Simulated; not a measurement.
Consider a (0001) superlattice of 6 layers of CdS and 6 of CdSe (both in the wurtzite type), in-plane lattice that of CdSe strained by +1 %; the cell holds Cd12S6Se6. Offsets are the edge of CdSe less that of CdS. Slopes are taken along +c, the direction from a Cd atom to the S or Se atom bonded to it along the c axis.

Levels used, each named beside its values: PBE (plane waves to 420 eV, PAW); HSE06 (plane waves to 420 eV, PAW). Geometries and values that name no level are of the first. Spin–orbit coupling is left out; PBE gaps are too small against experiment. Its k-point mesh 6×6×1, Fermi–Dirac width 0.01 eV. HSE06 ran on meshes of its own (6×6×3); its edges and gaps are taken over the mesh and over extra points off it, mostly where PBE has its edges.

**Question.** Predict its period, gap and band alignment.

**Answer.** 
* **period**: 40.82 Å
* **in-plane lattice vector**: 4.427 Å
* **strain of bulk CdS held on this lattice, in plane and along the normal**: +5.49 %, then -4.84 %
* **strain of bulk CdSe held on this lattice, in plane and along the normal**: +1.00 %, then -0.83 %
* **PBE gap of the superlattice over the mesh and listed points off it**: 0.58 eV
* **slope of the mean potential energy in CdS**: +1.3 MV/cm × e
* **slope of the mean potential energy in CdSe**: -1.1 MV/cm × e
* **valence offset, CdSe less CdS (PBE)**: +0.34 eV
* **conduction offset, CdSe less CdS (PBE)**: -0.04 eV
* **valence offset, CdSe less CdS (HSE06 edges on the PBE line-up)**: +0.39 eV
* **conduction offset, CdSe less CdS (HSE06 edges on the PBE line-up)**: -0.04 eV
